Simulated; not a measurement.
BP under load (space group R3m), the program with PBEsol with spin-orbit coupling, rigid bands. Condition of this run: uniaxial stress along [111] of 2 GPa (compression positive) (the target of the relaxation). Band gap 1.07 eV, N_c = 4.19e19 cm⁻³ and N_v = 1.37e19 cm⁻³ at 300 K, conductivity masses of 0.330 mₑ (electrons) and 0.398 mₑ (holes). Take k_BT = 0.02585 eV.

Question: Find the intrinsic carrier density and the intrinsic Fermi level.

Answer: n_i = √(N_c N_v) exp(−E_g/2k_BT) = 2.40e19 × exp(−20.69) = 2.5e10 cm⁻³. The level lies (k_BT/2) ln(N_v/N_c) = -14 meV from mid-gap (positive towards the conduction band). Each 0.1 eV added to the gap lowers n_i by a factor of 6.9.

Question: What built-in voltage has an abrupt junction with N_A = 1e17 and N_D = 1e17 cm⁻³, all dopants ionised?

Answer: V_bi = E_g/e − (k_BT/e) ln(N_c N_v/(N_A N_D)) = 1.07 − 0.02585 × 10.96 = 0.79 V, for the computed gap.

Question: A film of it is 8 nm thick. Estimate the confinement energies in an infinite well.

Answer: ħ²π²/(2m t²) = 0.376 eV·nm²/(m/mₑ × t²) gives 17.8 meV for electrons and 14.8 meV for holes, so the gap would widen to about 1.10 eV. Finite barriers and nonparabolic bands lower this, and with several valleys or bands the heaviest mass along the normal sets the lowest level, not this average.

Rigid bands with the computed gap; masses take one relaxation time for all states.
